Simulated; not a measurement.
Start from ZrN in the rock salt structure (space group Fm-3m, No. 225; a = 4.5956 Å; relaxed with 0.1 eV smearing). Axes: x, y, z lie along the cube axes.

(Cell as relaxed with PBE.)

Levels (PAW, earlier PAW set): PBE (420 eV, no spin-orbit coupling); PBEsol (420 eV, no spin-orbit coupling).

Each level relaxes its own structure.

```json
[
 {"base": "volume per atom", "PBE": "12.13 Å³", "PBEsol": "11.80 Å³"},
 {"base": "lattice parameter a", "PBE": "8.684 bohr", "PBEsol": "8.604 bohr"},
 {"base": "band gap", "PBE": "zero", "PBEsol": "zero"}
]
```

The change: strain tensor (xx, yy, zz, yz, xz, xy) = (−0.52, +0.13, +2.65, +0.27, +1.48, +0.25) %; the atoms relax in the strained cell.

```tsv
quantity	PBE	PBEsol
energy relative to the base (free energy F)	+16 meV/atom	+17 meV/atom
pressure (mean of the normal stresses, compression positive)	-4.8 GPa	-5.2 GPa
```

PBE's energy relative to the base lies 1.1 meV/atom below PBEsol's; PBE's pressure lies 0.4 GPa above PBEsol's. Neither level is exact; PBEsol is the comparison here, not a measurement.

Stability against distortions was not tested. The final runs are not spin-polarised. An odd electron count without spin: ZrN.
